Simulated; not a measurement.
A structure of (Ti,Si)O2 alloy cell TiO16Si7 (monoclinic (baddeleyite) start) off equilibrium:

```yaml
crystal:
  lattice:
    - [9.14620, -0.08503, -0.77422]
    - [-0.04116, 4.16911, -0.00212]
    - [0.40742, -0.00743, 5.11087]
  atoms:
    - { symbol: Si, position: [0.12502, 0.49949, 0.65447] }
    - { symbol: Si, position: [0.62513, 0.49936, 0.65392] }
    - { symbol: Si, position: [0.36755, 0.51106, 0.35265] }
    - { symbol: Si, position: [0.88225, 0.48974, 0.35213] }
    - { symbol: Si, position: [0.37313, 0.00541, 0.84675] }
    - { symbol: Si, position: [0.87683, 0.99484, 0.84618] }
    - { symbol: Si, position: [0.12511, 0.99986, 0.15006] }
    - { symbol: Ti, position: [0.62524, 0.00016, 0.17395] }
    - { symbol: O, position: [0.04215, 0.22674, 0.87969] }
    - { symbol: O, position: [0.53587, 0.24123, 0.87136] }
    - { symbol: O, position: [0.44620, 0.76008, 0.10971] }
    - { symbol: O, position: [0.96119, 0.77150, 0.12071] }
    - { symbol: O, position: [0.46044, 0.74935, 0.61181] }
    - { symbol: O, position: [0.96212, 0.72087, 0.62029] }
    - { symbol: O, position: [0.04267, 0.26731, 0.38352] }
    - { symbol: O, position: [0.53094, 0.29852, 0.38860] }
    - { symbol: O, position: [0.20793, 0.77331, 0.87954] }
    - { symbol: O, position: [0.71435, 0.75909, 0.87050] }
    - { symbol: O, position: [0.28876, 0.22906, 0.12141] }
    - { symbol: O, position: [0.80383, 0.24048, 0.10916] }
    - { symbol: O, position: [0.28788, 0.27896, 0.62100] }
    - { symbol: O, position: [0.78951, 0.25036, 0.61150] }
    - { symbol: O, position: [0.20726, 0.73302, 0.38316] }
    - { symbol: O, position: [0.71863, 0.70021, 0.38791] }
```

Computed with PBE (plane waves to 420 eV, PAW). Scalar-relativistic, without spin–orbit coupling; the runs are not spin-polarised. Its k-point mesh 2×4×4, Fermi–Dirac width 0.01 eV.

**Question.** What forces act on the atoms (eV/Å, in the order given), and what is the pressure?

**Answer.** 
| atom | Fx | Fy | Fz |
|---|---|---|---|
| Si1 | 0.030 | -0.008 | 0.094 |
| Si2 | -0.022 | -0.010 | 0.028 |
| Si3 | 0.117 | -0.059 | -0.042 |
| Si4 | -0.108 | 0.075 | -0.047 |
| Si5 | 0.013 | 0.033 | -0.132 |
| Si6 | -0.037 | -0.024 | -0.086 |
| Si7 | 0.002 | 0.001 | 0.032 |
| Ti8 | 0.009 | 0.002 | 0.112 |
| O9 | 0.028 | -0.011 | 0.017 |
| O10 | -0.004 | -0.090 | 0.126 |
| O11 | 0.315 | 0.267 | -0.126 |
| O12 | 0.085 | -0.004 | -0.070 |
| O13 | -0.084 | 0.091 | 0.125 |
| O14 | 0.029 | -0.030 | -0.035 |
| O15 | -0.054 | -0.002 | 0.009 |
| O16 | -0.155 | -0.096 | -0.022 |
| O17 | -0.048 | 0.006 | 0.012 |
| O18 | 0.041 | 0.099 | 0.139 |
| O19 | -0.089 | -0.003 | -0.050 |
| O20 | -0.305 | -0.278 | -0.091 |
| O21 | -0.050 | 0.048 | -0.036 |
| O22 | 0.073 | -0.110 | 0.090 |
| O23 | 0.065 | -0.009 | 0.013 |
| O24 | 0.150 | 0.115 | -0.062 |

Pressure: 0.57 GPa.
